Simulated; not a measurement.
Base system: a 20-atom supercell of LiNbO3 (space group R3c, No. 161; a = 5.190 Å, c = 14.016 Å (hexagonal axes)) at its relaxed geometry.

(Cell as relaxed with PBE.)

Levels (PAW): PBE (420 eV, scalar-relativistic without spin-orbit coupling); r2SCAN (500 eV, no spin-orbit coupling).

Each level relaxes its own structure, and around the defect the two end in different distortions.

It is then changed as follows: a neutral Li on a Nb site (antisite), atoms relaxed at fixed cell, starting from a slightly rattled geometry.

```csv
quantity,PBE,r2SCAN
gap of the supercell,0.12 eV,?
pressure,1.7 GPa,?
largest displacement of a host atom from its site in the perfect cell,0.59 Å,?
shift of the gap caused by the change,-3.42 eV,?
```

What does r2SCAN give?


- gap of the supercell, r2SCAN: 1.02 eV
- pressure, r2SCAN: 1.9 GPa
- largest displacement of a host atom from its site in the perfect cell, r2SCAN: 0.54 Å
- shift of the gap caused by the change, r2SCAN: -3.00 eV

PBE's gap of the supercell lies 0.892 eV below r2SCAN's; PBE's pressure lies 0.2 GPa below r2SCAN's; PBE's largest displacement of a host atom from its site in the perfect cell lies 0.05 Å above r2SCAN's; PBE's shift of the gap caused by the change lies 0.42 eV below r2SCAN's. These differences mix the effect of the functional with that of the different distortions reached, so they aren't those of the functional at one structure. Neither level is exact; r2SCAN is the comparison here, not a measurement.

LiNbO3 itself is non-magnetic. The defect cell was run spin-polarised but started with zero moments on all atoms, and no magnetic start was compared. The holes that the antisite leaves can have other spin states, with other gaps and distortions, than the one reached here. The cell is small, so the values are those of an ordered compound at a high defect concentration; dilute-limit values will differ.
